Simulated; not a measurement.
Start of a relaxation of rock-salt TaC (1 1 0) on zinc-blende BN (1 1 0) (film strained to the substrate, started from cuts of the bulks and a machine-learned relaxation; slabs B36N36 and C12Ta12, which can lie off the formulas), prepared with a machine-learned potential:

```xyz
96
Lattice="6.2784 0.0000 -0.0019 0.0000 4.4395 0.0245 0.5153 -2.0748 26.3507" Properties=species:S:1:pos:R:3 pbc="T T T"
B      0.3867     4.2209     2.4032
B      2.4743     2.6911     2.3931
B      4.6380     1.2090     2.3934
B      0.6681     2.2880     0.6205
B      2.5514     0.6150     1.3119
B      4.6916     3.5495     1.3043
B      4.5964     1.1735     4.9450
B      0.3987    -0.3018     4.9351
B      2.4924     2.6590     4.9631
B      4.6022     3.4151     3.7014
B      0.3817     1.9140     3.6256
B      2.4986     0.4678     3.6981
B      2.5002     2.6366     7.5230
B      4.5951     1.1568     7.5053
B      0.4078    -0.3229     7.4994
B      2.4991     0.4293     6.2327
B      4.5933     3.3872     6.2412
B      0.4035     1.9038     6.2270
B      0.4151    -0.3443    10.0590
B      2.5053     2.6127    10.0919
B      4.6008     1.1366    10.0615
B      0.4115     1.8859     8.7941
B      2.5039     0.4061     8.7915
B      4.5958     3.3665     8.7977
B      4.6123     1.1258    12.5968
B      0.4343    -0.3631    12.5999
B      2.5099     2.5857    12.6944
B      4.5984     3.3421    11.3521
B      0.4241     1.8611    11.3577
B      2.5096     0.3837    11.3573
B      2.6684     2.7003    15.4740
B      4.6885     1.2295    14.9786
B      0.5174    -0.2856    14.9942
B      2.5141     0.3979    13.9301
B      4.5966    -1.1205    13.8961
B      0.4621     1.8432    13.9287
N      1.9895     1.9471     1.1657
N      4.0005     0.3919     1.0706
N      6.1573     3.5198     1.0637
N      6.1206     1.1736     2.4150
N      1.9631     4.1671     2.4155
N      4.0752     2.6711     2.3798
N      6.1594     3.4021     3.6845
N      1.9790     1.9414     3.6927
N      4.0527     0.4477     3.6721
N      4.0677     2.6578     4.9632
N      6.1590     1.1756     4.9598
N      1.9728    -0.2971     4.9573
N      4.0678     0.4271     6.2286
N      6.1609     3.3858     6.2447
N      1.9758     1.9082     6.2457
N      1.9775    -0.3230     7.5103
N      4.0698     2.6361     7.5179
N      6.1631     1.1564     7.5112
N      1.9804     1.8856     8.8027
N      4.0735     0.4063     8.7817
N      6.1656     3.3659     8.7996
N      6.1710     1.1357    10.0665
N      1.9845    -0.3453    10.0670
N      4.0753     2.6148    10.0683
N      6.1743     3.3435    11.3537
N      1.9891     1.8641    11.3704
N      4.0818     0.3868    11.3316
N      4.0862     2.5970    12.6110
N      6.1779     1.1119    12.6279
N      1.9951    -0.3691    12.6321
N      4.0791     0.3539    13.8944
N      6.1886    -1.1409    13.9005
N      1.9778     1.8303    13.9644
N      1.9811    -0.3679    15.2077
N      4.1087     2.5451    15.1181
N      6.1336     0.9977    15.1981
C      5.6265     2.5997    17.4801
C      2.4245     2.3705    17.0709
C      0.9276     0.2618    18.8821
C      4.0127     0.2623    18.8554
C      2.4782     2.4585    20.5414
C      5.5990     2.4364    20.5126
C      4.0470     0.1854    22.0909
C      0.8998     0.2058    22.0523
C      5.6404     2.3918    23.7372
C      2.4532     2.3893    23.7492
C      0.8910    -0.0020    25.4303
C      4.0657     0.2527    25.1478
Ta     4.0125     2.4799    18.8225
Ta     0.9470     2.4812    18.8254
Ta     5.6276     0.3600    17.4705
Ta     2.4522     0.2288    17.4134
Ta     0.8990     2.4157    22.0860
Ta     4.0439     2.4091    22.0841
Ta     2.4772     0.2318    20.5151
Ta     5.5931     0.2180    20.5156
Ta     4.0660    -1.9779    25.1274
Ta     0.8913    -2.1537    25.1794
Ta     5.6455     0.1659    23.7592
Ta     2.4798     0.1671    23.7485
```

All values below come from PBE (plane waves to 420 eV, PAW). Scalar-relativistic, without spin–orbit coupling; the runs are not spin-polarised. Its k-point mesh 4×6×1, Fermi–Dirac width 0.05 eV.

Held fixed: cell quantities a, b, gamma; free forces relaxed under 0.04 eV/Å.

Task: What does it relax into, and how much energy is released?

Result: The energy falls by 1.254 eV, and the end has space group P1.

```xyz
96
Lattice="6.2784 0.0000 -0.0018 0.0000 4.4392 0.0597 0.5157 -1.8631 25.9552" Properties=species:S:1:pos:R:3 pbc="T T T"
B      0.4058     4.3078     2.2946
B      2.4944     2.8095     2.2834
B      4.6129     1.3174     2.2291
B      0.5304     2.1868     0.8784
B      2.5092     0.7038     1.1229
B      4.6749     3.6342     1.2213
B      4.5923     1.2828     4.8208
B      0.4049    -0.1927     4.8057
B      2.4921     2.7639     4.8573
B      4.6000     3.5206     3.5966
B      0.4058     2.0487     3.5275
B      2.4929     0.5711     3.5504
B      2.4966     2.7298     7.4164
B      4.5909     1.2501     7.3879
B      0.4051    -0.2296     7.3710
B      2.4971     0.5287     6.1040
B      4.5909     3.4867     6.1399
B      0.4043     2.0083     6.1145
B      0.4068    -0.2650     9.9330
B      2.4982     2.6956     9.9822
B      4.5912     1.2164     9.9499
B      0.4057     1.9724     8.6838
B      2.4981     0.4930     8.6655
B      4.5901     3.4521     8.6989
B      4.5887     1.1896    12.5034
B      0.4174    -0.3010    12.4775
B      2.5015     2.6654    12.5682
B      4.5871     3.4169    11.2567
B      0.4089     1.9351    11.2528
B      2.4997     0.4597    11.2302
B      2.6257     2.7286    15.2200
B      4.6093     1.2581    14.9305
B      0.4934    -0.2509    14.8546
B      2.5024     0.4510    13.8018
B      4.5908    -1.0468    13.7709
B      0.4310     1.8989    13.8450
N      1.9877     2.0716     1.1091
N      4.0020     0.4926     0.9739
N      6.1452     3.5817     1.0163
N      6.1498     1.3210     2.1970
N      1.9521     4.2722     2.3135
N      4.0738     2.7695     2.2776
N      6.1582     3.5276     3.5726
N      1.9745     2.0463     3.5808
N      4.0679     0.5565     3.5239
N      4.0662     2.7616     4.8486
N      6.1577     1.2858     4.8118
N      1.9738    -0.1940     4.8152
N      4.0674     0.5270     6.0958
N      6.1597     3.4879     6.1368
N      1.9732     2.0076     6.1284
N      1.9745    -0.2295     7.3748
N      4.0670     2.7295     7.4091
N      6.1596     1.2500     7.3872
N      1.9741     1.9724     8.6894
N      4.0679     0.4929     8.6596
N      6.1604     3.4520     8.7008
N      6.1614     1.2142     9.9554
N      1.9753    -0.2639     9.9376
N      4.0675     2.6954     9.9670
N      6.1611     3.4140    11.2631
N      1.9741     1.9379    11.2627
N      4.0688     0.4588    11.2193
N      4.0701     2.6650    12.5138
N      6.1638     1.1734    12.5285
N      1.9756    -0.2941    12.5016
N      4.0485     0.4169    13.7807
N      6.1698    -1.0880    13.7739
N      1.9683     1.9017    13.8774
N      1.9639    -0.3103    15.0565
N      4.0849     2.6239    14.9865
N      6.0979     1.0380    15.0764
C      5.6512     2.7210    17.1752
C      2.4836     2.4876    16.9833
C      0.9481     0.3676    18.6080
C      4.0655     0.3650    18.5919
C      2.5117     2.5564    20.2571
C      5.6453     2.5700    20.2541
C      4.0743     0.3318    21.7881
C      0.9445     0.3124    21.8012
C      5.6591     2.5206    23.4433
C      2.4965     2.5140    23.4584
C      0.9111     0.1489    25.0623
C      4.0807     0.3990    24.8807
Ta     4.0888     2.5838    18.5973
Ta     0.9413     2.5754    18.5964
Ta     5.6595     0.4065    17.1479
Ta     2.4858     0.3456    17.1137
Ta     0.9247     2.5343    21.8590
Ta     4.0880     2.5412    21.8665
Ta     2.4979     0.3354    20.1865
Ta     5.6529     0.3453    20.1913
Ta     4.0910    -1.9236    24.8438
Ta     0.9180    -1.9913    24.8763
Ta     5.6545     0.2888    23.4507
Ta     2.5177     0.2936    23.4551
```
